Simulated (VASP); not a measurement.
BaF2: energy against volume

BaF2 (fluorite, Fm-3m, 20.723 Å³/atom and stress up to 0.22 GPa in the relaxed cell, cube axes along x, y and z) under an equal strain ε along all three axes. PBE in VASP (plane waves, PAW), 600 eV, 8×8×8 Γ-centred mesh, Gaussian smearing 0.05 eV; ions are relaxed, or left where forces stay under 0.02 eV/Å, within the symmetry of each cell.

Here V stands for volume and E for E less E0.

```
volume (Å³/atom)  E less E0 (meV/atom)  pressure (GPa)
----------------  --------------------  --------------
19.5041                          13.86            3.51
19.8041                           7.76            2.47
20.1072                           3.44            1.51
20.4134                           0.90            0.61
20.7227                           0.00           -0.22
21.0351                           0.61           -0.99
21.3506                           2.74           -1.69
21.9911                          11.06           -2.95
22.6443                              ?               ?
```

Fit E of the 8 rows that show it with the third-order Birch-Murnaghan form, a cubic in V^(-2/3). With u = V^(-2/3) - 0.133, the rows have u = 0.005012, 0.003614, 0.002238, 0.000882, -0.000453, -0.001769, -0.003065, -0.005600. Least squares gives E = 0.118 + 494.8·u + 443202·u² + 1057938·u³. Residuals (row less fit): -0.004, 0.015, -0.017, 0.000, 0.015, -0.014, 0.005, 0.000; standard error 0.016 (degrees of freedom: 4). Its minimum lies at u = -0.000559, so V0 = (0.132441)^(-3/2) = 20.75. There d²E/du² = 882900 and d³E/du³ = 6348000, so B0 = (4/9) × 20.75^(-7/3) × 882900 × 0.160218 = 53.1 GPa (the last factor turns the table's units into GPa), and B0' = 4 + (2/3) × 0.132441 × (6348000)/882900 = 4.6. B0' rests on the cubic coefficient alone and has a standard error of 0.1 from these residuals.

Question: Predict the withheld E at V = 22.6443 from the fit, and compare with the calculation.

Answer: u = -0.008062, so E = 0.118 + 494.8 × (-0.008062) + 443202 × (-0.008062)² + 1057938 × (-0.008062)³ = 24.381 meV/atom. The calculation gives 24.32 meV/atom, 0.061 meV/atom below the prediction (0.3 % of the range of E in the table). The row lies outside the fitted rows, so this is an extrapolation. From the scatter of the fitted rows alone, a prediction at this place has a standard error of 0.064 meV/atom, so the miss is 1.0 times that.

Other structures, which can take over under pressure, weren't tried. The same form fitted to the pressure column gives B0' = 4.8; series where the two differ by over 0.4 aren't shown. Rows are the converged runs of the series near zero and its far end, less any whose ions stayed unrelaxed beside relaxed ones; series whose fitted rows scatter by over a few per cent of the range, as at a crossing or softening among them, aren't shown in this form.
